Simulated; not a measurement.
**A computed series for Sr: response to strain**

Take Sr in the fcc (Cu type) structure (space group Fm-3m, No. 225) as the base.

```cif
data_Sr4
_chemical_formula_sum 'Sr4'
_space_group_name_H-M_alt 'Fm-3m'
_space_group_IT_number 225
_space_group_name_Hall '-F 4 2 3'
_cell_length_a 6.02891
_cell_length_b 6.02891
_cell_length_c 6.02891
_cell_angle_alpha 90.000
_cell_angle_beta 90.000
_cell_angle_gamma 90.000
loop_
_atom_site_label
_atom_site_type_symbol
_atom_site_symmetry_multiplicity
_atom_site_Wyckoff_symbol
_atom_site_fract_x
_atom_site_fract_y
_atom_site_fract_z
_atom_site_occupancy
Sr1 Sr 4 a 0.00000 0.00000 0.00000 1
```
(The calculation used a cell of 1 atom; values per cell refer to that cell.)

Strains are applied to the cell and any free atomic positions relax.

Calculations: DFT with PBE, PAW potentials and a 420 eV plane-wave cutoff, no SOC, earlier PAW set.

```json
[
 {"isotropic strain (%)": "-4.65", "pressure (GPa)": "2.1"},
 {"isotropic strain (%)": "-4.41", "pressure (GPa)": "2.0"},
 {"isotropic strain (%)": "0", "pressure (GPa)": "0.0"},
 {"isotropic strain (%)": "0.65", "pressure (GPa)": "-0.2"},
 {"isotropic strain (%)": "1.14", "pressure (GPa)": "?"},
 {"isotropic strain (%)": "2.51", "pressure (GPa)": "-0.8"},
 {"isotropic strain (%)": "3.93", "pressure (GPa)": "-1.1"}
]
```

Problem. Fit P = P₀ − Bδ + Cδ² with δ = (1 + ε)³ − 1 to the rows shown and predict the withheld row.

Solution. Least squares on the printed values gives P₀ = 0.0 GPa, B = 12.3 GPa, C = 26.1 GPa (largest residual 0.0 GPa); this predicts -0.4 GPa, and the run gives -0.4 GPa, in agreement.

Stability against distortions was not tested.
